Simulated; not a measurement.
System: Rb vacancy in RbCl (Fm-3m) (charge state -1). The step: a nearby Rb atom hops onto the vacant site; the atom moves 4.51 Å along (0.00, -0.48, -0.47) of the unit cell; the moving atom starts with neighbours 2 Cl at 3.28, Cl at 3.36, Cl at 3.37, Cl at 3.41, Cl at 3.43 Å and ends with 2 Cl at 3.28, 2 Cl at 3.37, 2 Cl at 3.43 Å. DFT values are from the program (plane-wave PAW, 420 eV unless said) in a cell of 64 host sites, spin-restricted, static, with no finite-size correction. The charge state is imposed; whether it is stable for some Fermi level was not computed. Forms of the defect that were not tried may lie lower. For the PBE band: the saddle point's order was not checked, and it lies on a symmetry element of the cell, where a band can be held.

```csv
Level,Forward barrier (eV),Cost of the band or of the saddle's single point
"CHGNet universal potential (has no charge state), its own band",0.55,-
"PBE, the Γ point alone, band relaxed",0.61,roughly 16 core-minutes
"PBE, a 2×2×2 k-point mesh shifted by half a step, same geometries",0.64,very roughly 5 core-minutes
```

The program is an electronic-structure code.
